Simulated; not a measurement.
Structures of equal composition on the (111)A surface of zinc-blende InP (In plane on top): 2x2 Mg adatom at H3; 2x2 Mg adatom at T4. The slabs share one bottom face, and each structure is named by its start. These are constructed structures in small cells; real faces may alloy, dewet or reconstruct in larger ones, and not all known structures of the face are among them. Slabs of about 15 Å with all that they carry, Fermi-Dirac smearing of 0.025 eV. Bottom of the slabs: H caps on 3 of the 4 P atoms of each 2x2 cell, which leaves an odd number of electrons with one Mg adatom on top. Relaxed from the named starts with such symmetry as they have, on meshes of like density; energies extrapolated to zero smearing; no spin-orbit coupling, no U. Spin-polarised runs, if any, are marked in brackets, and their order is one that fits the cell; the others ran without spin.

Host crystal: zinc-blende InP, with a band gap (PBE, scalar-relativistic without spin-orbit coupling).

Level of theory: r2SCAN, at the PBE geometry (plane waves to 500 eV, PAW).

Q: Order them by energy per 1x1 cell (lowest first) at the level r2SCAN, at the PBE geometry.

A: 2x2 Mg adatom at T4 (0.000 eV [spin, 1.0 μB a cell], gap 0.51 eV on the mesh), 2x2 Mg adatom at H3 (0.014 eV [spin, 1.0 μB a cell], gap 0.29 eV on the mesh)
